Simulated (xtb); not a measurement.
xtb 6.7.1, GFN2-xTB: Hf(OH)(NMe2)2(Cp) (C[N](C)[Hf+]([OH])[N](C)C.c1cc[cH-]c1), 31 atoms. The geometry is a generated start, not checked to be a minimum at this level.

| Quantity | Result |
|---|---|
| method | GFN2-xTB |
| --acc | 1 (default) |
| --etemp (K) | 300 (default) |
| detailed input (--input) | none: ANC optimiser, Lindh (1995) Hessian, microcycle=20, maxdispl=1.0, hlow=0.01 (default) |
| basis functions | 76 |
| valence electrons | 74 |

Charge 0 and multiplicity 1 are set for this test and not shown to be the ground state.

The structure is relaxed from this start with --opt LEVEL for the levels crude, sloppy, loose, lax, normal, tight, vtight, extreme, once each. Up to the end of the extreme run atoms move by at most 0.23 Å along an axis.

**Question.** Choose the cheapest level whose final energy lies within 1 meV of that of extreme.

**Answer.** normal: 11 cycles against 22, ending 0.11 meV above.

```tsv
level	cycles	energy above the extreme run (meV)	gradient norm (eV/Å)
crude	1	8.7	0.18
sloppy	1	8.7	0.18
loose	1	8.7	0.18
lax	7	1.6	0.090
normal	11	0.11	0.019
tight	13	0.061	0.0079
vtight	22	under 0.01	0.0019
extreme	22	—	0.0019
```
